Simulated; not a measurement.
zinc blende GaN, (001) cell, strained to BAs (GaN held in this type, which need not be the stable form; held in plane at the lattice of BAs): strain +5.74 and +5.74 % in plane, -6.38 % along the normal after relaxing.

```
CELL_PARAMETERS angstrom
      3.40104     0.00000     0.00000
      0.00000     3.40104     0.00000
      0.00000     0.00000     4.25840
ATOMIC_POSITIONS crystal
  Ga 0.00000 0.00000 0.00000
  N  0.50000 0.00000 0.25000
  Ga 0.50000 0.50000 0.50000
  N  0.00000 0.50000 0.75000
```

Levels used, each named beside its values: PBE (plane waves to 420 eV, PAW); r2SCAN (plane waves to 500 eV, PAW); PBE with spin-orbit coupling (plane waves to 420 eV, PAW); HSE06 (plane waves to 420 eV, PAW). Geometries and values that name no level are of the first. Values not marked SOC have no spin–orbit coupling; PBE gaps are too small against experiment. Its k-point mesh 9×9×7, Fermi–Dirac width 0.01 eV. HSE06 ran on meshes of its own (6×6×5); its edges and gaps are taken over the mesh and over extra points off it, mostly where PBE has its edges.

All levels ran on one geometry.

```csv
level,mesh,gap (eV),valence edge over the mean potential (eV),conduction edge (eV)
PBE,9×9×7,0.91,3.97,4.88
r2SCAN,9×9×7,1.30,3.70,5.00
HSE06,6×6×5,?,?,?
PBE+SOC,9×9×7,0.91,3.97,4.88
```

Task: Fill in the missing entries.

Result: 
- HSE06, gap (eV): 2.07
- HSE06, valence edge over the mean potential (eV): 3.18
- HSE06, conduction edge (eV): 5.25
